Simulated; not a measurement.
Consider this model of molten carbon (C$_{64}$). The frame is taken from the liquid, at a set temperature of 4500 K (mean kinetic temperature of the stretch 3902 K), run with the CHGNet potential and a short-range wall. The volume is set by the preparation, not predicted. It is a model cell: composition and starting density were chosen by hand, and all elements were melted together. The stretch lasted under a few ps.

```
C
1.0
    8.14649     0.00000     0.00000
    0.00000     8.14649     0.00000
    0.00000     0.00000     8.14649
C
64
Direct
  0.47663   0.93107   0.30248
  0.60563   0.36869   0.78868
  0.12046   0.20453   0.99279
  0.88461   0.44500   0.43266
  0.34438   0.62585   0.12514
  0.41576   0.27312   0.46230
  0.43492   0.15589   0.89910
  0.54608   0.68188   0.09961
  0.99506   0.76434   0.00019
  0.74567   0.78801   0.23267
  0.98752   0.21972   0.69474
  0.56979   0.26851   0.49662
  0.01825   0.52367   0.40639
  0.26079   0.33748   0.63216
  0.10401   0.26426   0.54944
  0.12029   0.80143   0.30016
  0.28554   0.85884   0.68634
  0.91406   0.96564   0.48534
  0.12871   0.50340   0.26721
  0.83472   0.31459   0.32859
  0.81285   0.73519   0.06611
  0.49798   0.70740   0.53591
  0.76437   0.67742   0.80515
  0.67505   0.69518   0.95436
  0.70521   0.45528   0.65784
  0.30244   0.19793   0.78283
  0.53701   0.24209   0.00588
  0.95389   0.27761   0.04940
  0.57578   0.16567   0.16558
  0.24859   0.49289   0.75383
  0.46543   0.02698   0.17954
  0.12282   0.90978   0.75286
  0.13372   0.13599   0.43494
  0.30132   0.58451   0.98169
  0.48452   0.89506   0.47038
  0.01112   0.71717   0.44524
  0.36115   0.99173   0.58406
  0.27608   0.58016   0.25883
  0.80963   0.57635   0.68145
  0.10220   0.94937   0.21230
  0.68364   0.23437   0.33439
  0.38270   0.57635   0.80153
  0.38083   0.72636   0.71707
  0.32461   0.13001   0.45822
  0.40430   0.49925   0.35877
  0.95012   0.45053   0.81137
  0.84724   0.80669   0.67590
  0.77072   0.94414   0.63664
  0.35392   0.04535   0.06321
  0.02766   0.81549   0.62921
  0.18695   0.07572   0.07404
  0.68292   0.34866   0.92839
  0.09877   0.77451   0.87664
  0.41387   0.94153   0.92209
  0.56911   0.79597   0.21266
  0.49449   0.61840   0.41736
  0.91869   0.19984   0.20541
  0.88364   0.84737   0.34306
  0.11728   0.11951   0.80281
  0.80622   0.13294   0.70499
  0.10279   0.57615   0.80179
  0.99980   0.05870   0.32339
  0.66765   0.27597   0.63824
  0.86496   0.38897   0.94724
```

The numbers are results of PBE-D3(BJ), scalar-relativistic without spin-orbit coupling (plane waves to 420 eV, PAW), not measurements. Sampling: one k-point at (1/4, 1/4, 1/4); Fermi-Dirac width 0.1 eV; no spin polarisation.

### Question
What static pressure (without the ions' kinetic part) does the frame have on this sampling and cutoff?

### Answer
-1.54 GPa

### Question
List the forces that the calculation returns.

### Answer

| atom | Fx | Fy | Fz |
|---|---|---|---|
| C1 | 1.74 | -9.36 | 6.47 |
| C2 | 0.38 | 4.00 | -8.68 |
| C3 | -4.68 | 0.14 | -1.84 |
| C4 | -3.40 | -4.23 | -1.63 |
| C5 | 6.60 | 2.37 | -6.29 |
| C6 | -5.60 | 3.07 | 0.56 |
| C7 | -3.23 | -2.33 | 0.54 |
| C8 | -4.31 | -1.85 | -5.06 |
| C9 | -5.28 | 0.55 | 2.57 |
| C10 | 5.24 | 1.19 | -0.75 |
| C11 | -0.08 | -0.88 | 0.24 |
| C12 | 7.38 | -2.23 | -2.90 |
| C13 | 3.95 | 4.90 | -2.43 |
| C14 | 0.06 | -0.04 | 3.07 |
| C15 | -0.43 | -1.71 | 2.20 |
| C16 | -0.99 | -0.58 | 0.08 |
| C17 | 0.74 | 5.83 | -0.72 |
| C18 | -2.22 | -1.63 | -2.60 |
| C19 | -2.70 | 0.37 | 1.82 |
| C20 | -2.28 | -1.51 | 0.09 |
| C21 | 3.27 | 2.39 | 0.16 |
| C22 | -0.90 | 10.25 | 7.21 |
| C23 | -0.52 | 3.92 | -0.65 |
| C24 | 1.74 | 0.35 | 3.22 |
| C25 | -4.29 | -4.77 | -0.43 |
| C26 | -2.22 | -0.12 | -1.45 |
| C27 | 7.54 | 1.72 | 3.14 |
| C28 | 3.03 | -2.75 | 1.17 |
| C29 | 0.33 | 1.78 | 1.21 |
| C30 | -3.96 | -4.25 | -5.52 |
| C31 | 3.78 | 8.02 | -0.21 |
| C32 | 2.04 | -1.54 | 1.13 |
| C33 | 1.78 | 3.84 | -0.05 |
| C34 | 1.31 | 0.57 | -6.83 |
| C35 | -1.49 | 0.86 | 2.35 |
| C36 | 2.62 | 2.39 | -2.56 |
| C37 | 2.52 | -1.55 | -4.22 |
| C38 | -0.98 | -3.54 | 6.60 |
| C39 | 1.64 | -0.50 | 1.14 |
| C40 | -0.14 | 0.58 | 0.01 |
| C41 | -4.35 | 0.65 | 0.35 |
| C42 | 1.24 | 2.08 | 5.96 |
| C43 | 3.93 | -1.96 | -4.53 |
| C44 | -4.51 | -3.36 | 0.27 |
| C45 | -1.07 | -1.57 | -0.06 |
| C46 | 1.88 | 2.54 | -2.68 |
| C47 | 0.94 | -4.17 | 4.87 |
| C48 | 0.65 | 6.99 | -2.51 |
| C49 | -3.43 | -1.55 | -7.40 |
| C50 | -5.26 | 1.24 | -4.81 |
| C51 | -0.86 | -3.11 | 4.72 |
| C52 | 0.56 | -1.59 | 5.53 |
| C53 | -2.19 | -3.08 | 1.48 |
| C54 | 1.84 | 1.49 | 0.80 |
| C55 | 3.54 | 0.64 | 3.90 |
| C56 | -0.01 | -6.88 | -4.34 |
| C57 | 0.16 | 2.48 | 1.68 |
| C58 | -2.51 | -4.87 | 3.42 |
| C59 | 1.76 | 1.15 | -0.11 |
| C60 | -0.46 | 1.18 | -2.77 |
| C61 | -1.25 | -2.50 | 1.29 |
| C62 | 2.78 | 4.43 | -0.03 |
| C63 | 1.90 | -1.55 | 2.45 |
| C64 | -3.26 | -2.40 | 2.33 |
(forces in eV/Å)
